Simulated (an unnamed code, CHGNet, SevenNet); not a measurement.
**Lattice parameter c of ZnCl₂ (I-42d, No. 122) at several levels of theory**

No measured value is used here.

| level (code) | value (Å) |
|---|---|
| CHGNet 0.3.0 (CHGNet) | 10.463 |
| SevenNet-l3i5 (SevenNet) | 9.740 |
| LDA (unnamed code) | 10.126 |
| PBE (unnamed code) | 10.037 |
| PBEsol (unnamed code) | 9.948 |
| PBE-D3(BJ) (unnamed code) | 10.333 |

The unnamed code's density-functional and Hartree–Fock values are scalar-relativistic unless marked +SOC, with PAW data made under PBE.

Machine-learned potentials (CHGNet 0.3.0, SevenNet-l3i5) are trained on DFT data, which may include these solids.

The unnamed code is an electronic-structure program.
